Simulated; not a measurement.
# What x(Pb) = 0.75, 12 atoms, Immm does to SnO2

The reference is SnO₂ in the rutile structure (space group P4_2/mnm, No. 136; a = 4.760 Å, c = 3.201 Å).

The other end (x = 1) is PbO₂ in the rutile structure (space group P4_2/mnm, No. 136): 14.10 Å³/atom, gap zero.

Perturbation: a fraction x = 0.75 of the Sn sites is given to Pb, ordered in a cell of 12 atoms (starting symmetry Immm) and fully relaxed.

The values are results of Kohn–Sham DFT with the r2SCAN functional, run with PAW and 500 eV plane waves, spin-orbit coupling left out, not measurements. k-mesh 7×7×7 (Γ-centred); smearing 0.05 eV (Fermi–Dirac), for the changed cell.

* **Volume per atom**: 13.56 Å³ (base 12.09 Å³)
* **Density**: 8.86 g/cm³ (base 6.90 g/cm³)
* **Shortest interatomic distance**: 2.076 Å (base 2.059 Å)
* **Band gap**: zero (base 1.77 eV)
* **Mixing energy**: +0.01 eV/atom (to 0.01 eV only: unlike meshes or grids)
* **Deviation of the volume from the linear (Vegard-type) interpolation**: -0.3 %
* **Mean first-shell distances**: Sn–O 2.081 Å (end compound: two bonds of 2.059 Å and four of 2.066 Å), Pb–O 2.168 Å (end compound: two bonds of 2.167 Å and four of 2.178 Å)

Final structure:

```
CELL_PARAMETERS angstrom
     -3.35270     3.48003     3.48551
      3.35270    -3.48003     3.48551
      3.35270     3.48003    -3.48551
ATOMIC_POSITIONS crystal
  Pb 0.00000 0.74902 0.74902
  Pb 0.00000 0.25098 0.25098
  Pb 0.50000 0.00000 0.50000
  Sn 0.50000 0.50000 0.00000
  O  0.68903 0.44975 0.76071
  O  0.68903 0.92832 0.23929
  O  0.80543 0.00000 0.80543
  O  0.80027 0.50000 0.30027
  O  0.19457 0.00000 0.19457
  O  0.19973 0.50000 0.69973
  O  0.31097 0.07168 0.76071
  O  0.31097 0.55025 0.23929
```

Each cell is one ordered arrangement of few atoms, which overstates ordering effects compared with a random alloy. Spin-orbit coupling, missing from the scalar runs, can matter with Pb. Whether these cells are dynamically stable was not tested. All final runs are without spin polarisation. Gaps under 0.05 eV, about the width of the smearing, are given as zero. The zero or small gap of SnPb3O8 and PbO2 can change with the level of theory.
